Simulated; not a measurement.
The parent structure is KNbO₃ (space group P4mm, No. 99; a = 3.975 Å, c = 4.110 Å). Axes: x, y, z lie along a, b, c of the conventional cell.

Perturbation: the cell is stretched by 1.43 % along y with no lateral relaxation; the atoms relax in the strained cell.

Levels (PAW, earlier PAW set): r2SCAN (500 eV, no spin-orbit coupling); HSE06 (420 eV, no spin-orbit coupling).

The geometry is relaxed with r2SCAN.

r2SCAN band gap: 1.96 eV

With HSE06 at the same geometry, the band gap rises by 0.893 eV to 2.86 eV.

Single points use the geometry relaxed with r2SCAN. HSE06 was sampled on its mesh, a few special points and the semilocal edge points, so its gap is an upper bound. No phonon test of stability was made. This is not the structure that KNbO3 has at room temperature and ambient pressure.
